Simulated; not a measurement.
Start from Ag in the fcc (Cu type) structure (space group Fm-3m, No. 225; a = 4.148 Å; relaxed with 0.1 eV smearing). Axes: x, y, z lie along the cube axes.

Structures relaxed with PBE (PAW, spin-orbit coupling left out).

Base:

Simulated powder pattern, Co Kα, λ = 1.79026 Å (kinematic, ideal powder, no thermal factors, no anomalous dispersion; the 10 strongest lines at most, above 2 %, up to 2θ = 90°):

| 2θ (°) | I/Imax (%) | hkl |
|---|---|---|
| 43.89 | 100 | (111) |
| 51.13 | 48 | (200) |
| 75.23 | 30 | (220) |

Modification: a pure shear with ε_xy = ε_yx = 0.0171, atoms relaxed at fixed cell.

**Question.** How do the reflections move or split?

**Answer.** 
Simulated powder pattern, Co Kα, λ = 1.79026 Å (kinematic, ideal powder, no thermal factors, no anomalous dispersion; the 10 strongest lines at most, above 2 %, up to 2θ = 90°):

```tsv
2θ (°)	d (Å)	I/Imax (%)	hkl
43.38	2.422	100	(111)
44.43	2.368	93	(1 -1 1)
51.13	2.074	31	(002)
51.16	2.073	61	(200)
73.75	1.492	10	(220)
75.24	1.466	39	(202)
76.77	1.442	9.2	(2 -2 0)
```

The indices refer to the base's conventional cell; one index is shown for lines that coincide. The space group is now Immm (No. 71).

The cells carry an imposed strain or load. No phonon test of stability was made.
